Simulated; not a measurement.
Cd, element substitutions

Base system: Cd in the hcp (Mg type) structure (space group P6_3/mmc, No. 194; a = 2.962 Å, c = 5.798 Å; c along the Cartesian z axis).

Each row replaces one element on all its sites; cell and atoms are relaxed.

Calculations: r2SCAN, no spin-orbit coupling.

```
change   c/a ratio  lattice parameter a
-------  ---------  -------------------
base         1.958              2.962 Å
Cd → In      1.648              3.333 Å
Cd → Ga      1.623              2.946 Å
Cd → Ta      1.773              2.887 Å
Cd → Te      2.531              3.159 Å
```

Whether these cells are dynamically stable was not tested. As relaxed here, Ga and Te are hypothetical phases, not in the database extracts checked. For In and Ta in this form, whether it has been made was not checked. The final runs are not spin-polarised. All cells keep the space group P6_3/mmc on relaxing, though their c/a ratios differ markedly. No dispersion term is included. This is not the structure that In has at room temperature and ambient pressure. This is not the structure that Ta has at room temperature and ambient pressure.
